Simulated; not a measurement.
What isotropic strain +3.00 % does to GaCuSe2

The reference is GaCuSe₂ in the chalcopyrite structure (space group I-42d, No. 122; a = 5.570 Å, c = 11.075 Å).

It is then changed as follows: the cell is scaled by 1.0300 in all directions, atoms relaxed at fixed cell.

The values are results of PBEsol, PAW, 420 eV (spin-orbit coupling left out), not measurements. Γ-centred 8×8×8 mesh, Fermi–Dirac width 0.05 eV.

```tsv
quantity	base	changed	shift
space group	I-42d (No. 122)	I-42d (No. 122)	–
shortest interatomic distance	2.381 Å	2.457 Å	+0.076 Å
energy relative to the base (free energy F)	0 meV/atom	+34 meV/atom	+34 meV/atom
pressure (mean of the normal stresses, compression positive)	0.0 kbar	-50.7 kbar	-50.7 kbar
band gap (uncertain: the Fermi level lies in a band; the changed cell)	0.12 eV	0.05 eV	-0.07 eV
```

Whether these cells are dynamically stable was not tested. All final runs are without spin polarisation. In the stretched cell the lowest empty band curves downwards from Γ in the basal plane, so 0.05 eV is only an upper bound to its gap, and the gap may close. PBEsol strongly underestimates the gap of GaCuSe2, which is a clear semiconductor in reality.
